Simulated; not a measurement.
# PbTiO3 with two functionals

The parent structure is PbTiO$_{3}$ (space group P4mm, No. 99; a = 3.839 Å, c = 4.781 Å).

(Cell as relaxed with PBE.)

Levels (PAW): PBE (420 eV, no spin-orbit coupling); r2SCAN (500 eV, without spin-orbit coupling).

Each level relaxes its own structure.

| quantity | PBE | r2SCAN |
|---|---|---|
| volume per atom | 14.09 Å³ | 13.25 Å³ |
| lattice parameter a | 3.839 Å | 3.842 Å |
| lattice parameter c | 4.781 Å | 4.487 Å |
| band gap | 1.97 eV | 2.15 eV |
| gap character | indirect, X → Z | indirect, X → Z |

PBE's volume per atom lies 0.848 Å³ above r2SCAN's (6.4 %); PBE's lattice parameter a lies 0.003 Å below r2SCAN's (0.1 %); PBE's lattice parameter c lies 0.294 Å above r2SCAN's (6.6 %); PBE's band gap lies 0.18 eV below r2SCAN's; the two agree on the gap character. The two levels end in clearly different cell shapes (PBE stretches the polar c axis much further at nearly the same a), which may also affect the gap. Neither level is exact; r2SCAN is the comparison here, not a measurement.

Spin-orbit coupling, missing from the scalar runs, can matter with Pb. No phonon test of stability was made. The final runs are not spin-polarised.
